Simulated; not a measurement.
An input (r2SCAN (PAW; 500 eV plane waves; no spin-orbit coupling)):

Input:
```yaml
crystal:
  lattice:
    - [5.6319408478, 0, 0]
    - [0, 5.6319408478, 0]
    - [0, 0, 5.6319408478]
  atoms:
    - { symbol: Ru, position: [0, 0, 0] }
    - { symbol: Ru, position: [0.5, 0.5, 0] }
    - { symbol: Ru, position: [0, 0.5, 0.5] }
    - { symbol: Ru, position: [0.5, 0, 0.5] }
    - { symbol: S, position: [0.3879051234, 0.3879051234, 0.3879051234] }
    - { symbol: S, position: [0.8879051234, 0.1120948766, 0.6120948766] }
    - { symbol: S, position: [0.6120948766, 0.8879051234, 0.1120948766] }
    - { symbol: S, position: [0.1120948766, 0.6120948766, 0.8879051234] }
    - { symbol: S, position: [0.6120948766, 0.6120948766, 0.6120948766] }
    - { symbol: S, position: [0.1120948766, 0.8879051234, 0.3879051234] }
    - { symbol: S, position: [0.3879051234, 0.1120948766, 0.8879051234] }
    - { symbol: S, position: [0.8879051234, 0.3879051234, 0.1120948766] }
basis: { ecutwfc: 500, ecutrho_ratio: 4, xc_grid: 4, fft_grid_basis: typed }
kpoints: { mp_grid: { grid: [5, 5, 5] } }
hamiltonian:
  xc: r2scan
  dispersion: none
  pseudopotentials: { kind: paw }
scf: { occupations: { method: fermi_dirac, width: 0.05 }, convergence: { dr2_threshold: 0.0000000012 } }
output: { forces: true, stress: true }
checkpoint: { write: state.ck, write_every: 1000 }
```

Task: Which symmetry and how many k-points will the program report, and about how many plane waves at Γ?

Result: Space group Pa-3 (ITA 205) with 24 operations, k-points 11 of 125, and 4553 plane waves at Γ.

No phonon test of stability was made. The cell was made from FeS2 by this change: Fe → Ru.
